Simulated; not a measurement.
The parent structure is Ta in the bcc (W type) structure (space group Im-3m, No. 229; a = 3.3205 Å; relaxed with 0.1 eV smearing). Axes: x, y, z lie along the cube axes.

Method: PBE (plane waves to 420 eV, PAW, scalar-relativistic without spin-orbit coupling).

Base values:

| Quantity | Result |
|---|---|
| Pressure | 0.0 GPa |
| Shortest interatomic distance | 2.876 Å |

The change: biaxial strain −2.50 %, plane normal [001], relaxed out of plane (Cartesian); in-plane vectors clamped, the third vector and the atoms free.

Question: Estimate the effect on the pressure.

Answer: The pressure (mean of the normal stresses, compression positive) goes from zero to 4.1 GPa.

Question: Predict the new shortest interatomic distance.

Answer: The shortest interatomic distance drops by 0.0162 Å to 2.859 Å.

Stability against distortions was not tested. The final runs are not spin-polarised.

The program is a first-principles code.
